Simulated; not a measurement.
**Worked sum: energy change from cell B to cell A (H put in, 1 S replaced by C, in a slab cell with 25 atoms a plane)**

Subject: the energy change from cell B to cell A (H put in, 1 S replaced by C, in a slab cell with 25 atoms a plane). Reaction: cell B + CH4 (gas) → cell A + H2S (gas) + 1/2 H2 (gas). Negative: the products are lower in energy.

A: a layer of WS2 (P6₃/mmc), 76 atoms, hexagonal cell of 15.77 Å (215.4 Å²), symmetry P3m1 within 0.02 Å, 3.9 Å thick under 16 Å of vacuum, in-plane vectors held at the crystal's; planes from bottom to top: S25 | W25 | C | S24 | H; added, foreign or displaced atoms, above the top plane and within the planes: CH bound through C to 3 W at 2.12 Å; spin state with PBE: no moments.

B: a layer of WS2 (P6₃/mmc), 75 atoms, hexagonal cell of 15.77 Å (215.4 Å²), symmetry P-6m2 within 0.02 Å, 3.2 Å thick under 16 Å of vacuum, in-plane vectors held at the crystal's; planes from bottom to top: S25 | W25 | S25; all atoms within 0.5 Å of the crystal's sites, so no reconstruction; spin state with PBE: run without spin.

The program with PAW potentials; structures come from PBE+D3(BJ) relaxations, nuclei static, no net charge. The program runs with its default PAW set. Other levels take these structures. The lattices are those relaxed with PBE+D3(BJ), so at other levels the solids can be strained. Larger cells are relaxed from a start prepared with the learned potential CHGNet, on a coarser mesh till forces fall under 0.03 eV/Å, which some starts already meet. The runs are scalar-relativistic, without spin-orbit coupling. The d electrons get no Hubbard U. The state moves with the level: A has a net moment of 0.2 μB with r2SCAN+D4 and 0.0 μB with PBE.

Total energies of the cells in eV, at zero smearing width. They compare only within one column; the weights balance every element.

| cell | atoms | weight | r2SCAN+D4 |
|---|---|---|---|
| A: WS2(0001) layer with CH | 76 | +1 | -304657.24174 |
| B: WS2(0001) layer | 75 | −1 | -305298.09709 |
| H2S (gas) | 3 | +1 | -937.98867 |
| H2 (gas) | 2 | +1/2 | -31.89039 |
| CH4 (gas) | 5 | −1 | -316.69720 |

r2SCAN+D4: (-304657.24174) − (-305298.09709) + (-937.98867) + 1/2 × (-31.89039) − (-316.69720) = 3.619 eV.

What follows from the r2SCAN+D4 value: Per mole of the reaction as written, 3.619 eV × 96.485 = 349.2 kJ.
